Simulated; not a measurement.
The parent structure is Pb in the fcc (Cu type) structure (space group Fm-3m, No. 225; a = 5.040 Å; relaxed with 0.1 eV smearing). Axes: x, y, z lie along the cube axes.

Structures relaxed with PBE, without spin-orbit coupling.

Base:

Simulated powder pattern, Cu Kα, λ = 1.54184 Å (kinematic, ideal powder, no thermal factors, no anomalous dispersion; the 8 strongest lines at most, above 2 %, up to 2θ = 90°):

```csv
2θ (°),I/Imax (%),hkl
30.73,100,(111)
35.63,51,(200)
51.27,37,(220)
60.97,45,(311)
63.99,13,(222)
75.45,6.2,(400)
83.63,19,(331)
86.32,18,(420)
```

The change: biaxial strain −1.50 %, plane normal [001], relaxed out of plane (Cartesian); in-plane vectors clamped, the third vector and the atoms free.

Problem. How do the reflections move or split?

Solution. 
Simulated powder pattern, Cu Kα, λ = 1.54184 Å (kinematic, ideal powder, no thermal factors, no anomalous dispersion; the 8 strongest lines at most, above 2 %, up to 2θ = 90°):

```csv
2θ (°),d (Å),I/Imax (%),hkl
30.81,2.902,100,(111)
34.80,2.578,18,(002)
36.19,2.482,33,(200)
51.08,1.788,25,(202)
59.92,1.544,16,(113)
61.77,1.502,29,(311)
64.19,1.451,13,(222)
83.37,1.159,13,(313)
```

The indices refer to the base's conventional cell; one index is shown for lines that coincide. The space group is now I4/mmm (No. 139).

No phonon test of stability was made.
